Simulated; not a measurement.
Functionals compared on F on the 1x1 (100) surface of rock-salt MgO (cut with top plane Mg + O), one in a 2x2 cell, started at the site 'bridge Mg-O (span 2.1 Å)', in the program (plane waves, PAW). The structure was relaxed with PBE; the other rows are single points on it, each with its references at the same level. Cutoff 420 eV (500 eV for r2SCAN). The points keep PBE's geometry, so the relaxation of a polaron and the settling of charge on one site are left out.

Set-up: 33 atoms, 6.4 Å thick at the start under the adsorbate (thin: gaps and levels are the slab's own); mesh 3x3x1; 0.01 eV smearing; dipole correction on; 16 atoms held, the rest relaxed; symmetry of the start imposed; spin-polarised, ending with about 1.0 μB a cell; orders that need a larger cell were not tried, no spin-orbit, no U, no dispersion correction. At the end it is bonded to Mg. In PBE it is, or lies within 0.03 eV of, the lowest of the starts that converged. These notes are the PBE run's. RPBE: The program's check for a lower electronic state was not made. r2SCAN: The program's check for a lower electronic state was not made. Adsorption energies are against ½ F2(g). A negative adsorption energy means that the adsorbate is more stable on the surface than in its reference.

```json
[
 {"functional": "PBE", "adsorption energy (eV)": "-1.02", "magnetic moment of the cell (μB)": "1.00", "rough cost of the single point": "–"},
 {"functional": "RPBE", "adsorption energy (eV)": "…", "magnetic moment of the cell (μB)": "1.00", "rough cost of the single point": "very roughly 3 core-minutes"},
 {"functional": "r2SCAN", "adsorption energy (eV)": "-1.16", "magnetic moment of the cell (μB)": "1.00", "rough cost of the single point": "about 6 core-minutes (a rough figure)"}
]
```

**Question.** Complete the blanks.

**Answer.** 
- RPBE, adsorption energy (eV): -0.97

The program is a quantum-chemistry and plane-wave code.
